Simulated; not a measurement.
What x(La) = 0.25, 8 atoms, P2_1/m (arrangement A) does to Sc

Base system: Sc in the hcp (Mg type) structure (space group P6_3/mmc, No. 194; a = 3.319 Å, c = 5.166 Å).

The other end (x = 1) is La in the same hcp structure, not its stable double-hcp phase (space group P6_3/mmc, No. 194, for both): 37.63 Å³/atom, gap zero.

The change: La replaces 25.0 % of the Sc, ordered in a cell of 8 atoms (starting symmetry P2_1/m) and fully relaxed.

Computed with PBE (PAW, no spin-orbit coupling). k-mesh 8×13×5 (Γ-centred); smearing 0.05 eV (Fermi–Dirac), for the changed cell.

```csv
quantity,base,changed,shift
volume per atom,24.65 Å³,27.47 Å³,+2.82 Å³
shortest interatomic distance,3.216 Å,3.156 Å,-0.060 Å
band gap,zero,zero,–
mixing energy (to 0.01 eV only: unlike meshes or grids),–,+0.06 eV/atom,–
```

Each cell is one ordered arrangement of few atoms, which overstates ordering effects compared with a random alloy. Whether these cells are dynamically stable was not tested. All final runs are without spin polarisation. LaSc3 has a high density of states at the Fermi level and may be magnetic at this level.
